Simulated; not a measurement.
**What tensor shear ε_xz = +1.43 % does to Y**

The parent structure is Y in the hcp (Mg type) structure (space group P6_3/mmc, No. 194; a = 3.6523 Å, c = 5.7029 Å; relaxed with 0.1 eV smearing). Axes: x lies along a and z along c of the hexagonal cell.

Perturbation: a pure shear with ε_xz = ε_zx = 0.0143; the atoms relax in the strained cell.

Computed with PBE/PAW, no spin-orbit coupling. k-mesh 18×18×10 (Γ-centred); smearing 0.1 eV (Fermi–Dirac).

- Space group: C2/c (No. 15) (base P6_3/mmc (No. 194))
- Shortest interatomic distance: 6.623 bohr (base 6.702 bohr)
- Energy relative to the base (free energy F): +2.1 meV/atom
- Pressure (mean of the normal stresses, compression positive): 0.0 GPa (base 0.0 GPa)
- Band gap: zero (base zero)
- Stress (xx, yy, zz, yz, xz, xy; compression positive): (0.0, 0.0, 0.0, 0.0, -0.7, 0.0) GPa

Whether these cells are dynamically stable was not tested. The final runs are not spin-polarised.
